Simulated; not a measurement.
The reference is YN in the rock salt structure (space group Fm-3m, No. 225; a = 4.896 Å). Axes: x, y, z lie along the cube axes.

The values are results of r2SCAN, PAW, 500 eV (no SOC), not measurements.

A first run, uniaxial strain ε_xx = +1.57 %, gives secant values C11 ≈ 300 GPa and C12 ≈ 84 GPa from its stress. A second run applies isotropic strain +2.04 %.

Q: What does linear elasticity predict for the bulk modulus −ΔP/(ΔV/V₀) in the second run, and what does the run give?

A: Linear elasticity: (C11 + 2 C12)/3 = 160 GPa. The run gives 140 GPa; any difference comes from nonlinear terms at these strains and numerical noise.

No phonon test of stability was made.
